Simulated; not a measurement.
## C: response to strain

The reference is C in the diamond structure (space group Fd-3m, No. 227; a = 3.572 Å). Axes: x, y, z lie along the cube axes.

Strains are applied to the cell and any free atomic positions relax; under biaxial strain the out-of-plane vector relaxes too.

The values are results of PBE/PAW, no SOC, not measurements.

Candidates:
(a) biaxial strain −2.50 %, plane normal [001], relaxed out of plane
(b) biaxial strain −3.00 %, plane normal [001], relaxed out of plane
(c) biaxial strain −1.00 %, plane normal [001], relaxed out of plane
(d) biaxial strain −0.50 %, plane normal [001], relaxed out of plane
(e) biaxial strain +2.50 %, plane normal [001], relaxed out of plane

Problem. Order them by out-of-plane strain, highest first.

Solution. (b) biaxial strain −3.00 %, plane normal [001], relaxed out of plane (+0.73 %), (a) biaxial strain −2.50 %, plane normal [001], relaxed out of plane (+0.61 %), (c) biaxial strain −1.00 %, plane normal [001], relaxed out of plane (+0.24 %), (d) biaxial strain −0.50 %, plane normal [001], relaxed out of plane (+0.12 %), (e) biaxial strain +2.50 %, plane normal [001], relaxed out of plane (-0.58 %)

Stability against distortions was not tested.
